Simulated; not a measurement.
We consider antifluorite Na2S, described by PBE (plane waves, PAW).

Run with plane-wave cutoff 520 eV, 10×10×10 k mesh, scalar-relativistic PAW data made under PBE.

Cell (measured lattice):

Space group Fm-3m (No. 225); a = 6.5258 Å, b = 6.5258 Å, c = 6.5258 Å, α = 90.00°, β = 90.00°, γ = 90.00°

| atom | site | symmetry | x | y | z |
|---|---|---|---|---|---|
| Na | 8c | -43m | 0.2500 | 0.2500 | 0.2500 |
| S | 4a | m-3m | 0.0000 | 0.0000 | 0.0000 |
(The calculation used a cell of 3 atoms; values per cell refer to that cell.)

Problem. What does this level give for the polycrystal shear modulus (Hill average), Poisson ratio, Voigt–Reuss–Hill bulk modulus, elastic constant C11, elastic constant C44 and elastic constant C12?

Solution. 
* **polycrystal shear modulus (Hill average)**: 18.6 GPa
* **Poisson ratio**: 0.247
* **Voigt–Reuss–Hill bulk modulus**: 30.5 GPa
* **elastic constant C11**: 56.3 GPa
* **elastic constant C44**: 18.1 GPa
* **elastic constant C12**: 17.6 GPa

Note: the cell isn't this level's own, so it is under some stress, which shifts stiffness and frequencies.

Elastic constants are with the ions relaxed.

Static lattice: no zero-point or thermal effects.
